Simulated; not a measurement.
Start from Al$_{2}$Au (space group Fm-3m, No. 225; relaxed with 0.1 eV smearing).

```yaml
crystal:
  lattice:
    - [0.00000, 3.03053, 3.03053]
    - [3.03053, 0.00000, 3.03053]
    - [3.03053, 3.03053, 0.00000]
  atoms:
    - { symbol: Al, position: [0.25000, 0.25000, 0.25000] }
    - { symbol: Al, position: [0.75000, 0.75000, 0.75000] }
    - { symbol: Au, position: [0.00000, 0.00000, 0.00000] }
```

Cartesian axes are those of the cell as printed.

All numbers come from PBE, scalar-relativistic without spin-orbit coupling.

Before the change:

Volume per atom: 18.56 Å³

The change: tensile biaxial strain of 1.67 % in the plane normal to [111], as in epitaxy on a mismatched substrate; the out-of-plane cell vector and the atoms relax.

Task: What happens to the volume per atom and in-plane stress?

Result: The volume per atom increases by 0.37 Å³ to 18.93 Å³; the mean in-plane stress (compression positive) is -3.0 GPa.

No phonon test of stability was made.
